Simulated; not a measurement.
```cif
data_N4Y4
_chemical_formula_sum 'Y4 N4'
_space_group_name_H-M_alt 'Fm-3m'
_space_group_IT_number 225
_space_group_name_Hall '-F 4 2 3'
_cell_length_a 4.85646
_cell_length_b 4.85646
_cell_length_c 4.85646
_cell_angle_alpha 90.000
_cell_angle_beta 90.000
_cell_angle_gamma 90.000
loop_
_atom_site_label
_atom_site_type_symbol
_atom_site_symmetry_multiplicity
_atom_site_Wyckoff_symbol
_atom_site_fract_x
_atom_site_fract_y
_atom_site_fract_z
_atom_site_occupancy
Y1 Y 4 a 0.00000 0.00000 0.00000 1
N1 N 4 b 0.50000 0.50000 0.50000 1
```
(The calculation used a cell of 2 atoms; values per cell refer to that cell.)

Levels: band masses from r2SCAN, rigid bands; dielectric response from r2SCAN, on a slightly larger cell of the same structure than the one above, to which the static ε is sensitive.

Problem. How strongly do carriers couple to polar optical modes here, and what mobility does that allow at 300 K?

Solution. electrons: mass 0.22 mₑ, α = 0.60, about 860 cm²/(V·s) by the iterated Boltzmann equation for weak coupling; holes: mass 0.51 mₑ, α = 0.92, about 240 cm²/(V·s) by the iterated Boltzmann equation for weak coupling (ε∞ 9.6, static ε 77, LO 68 meV).

Model: isotropic Fröhlich coupling of one parabolic band to one effective longitudinal optical (LO) phonon, from the dielectric constants and phonon modes at the zone centre, chosen so that α equals the sum over the polar modes. Acoustic, nonpolar, intervalley and impurity scattering are left out, and they lower the mobility further; with several valleys or bands the averaged mass is a rough stand-in. Semilocal functionals tend to overestimate ε∞, which makes α low and the mobility high.
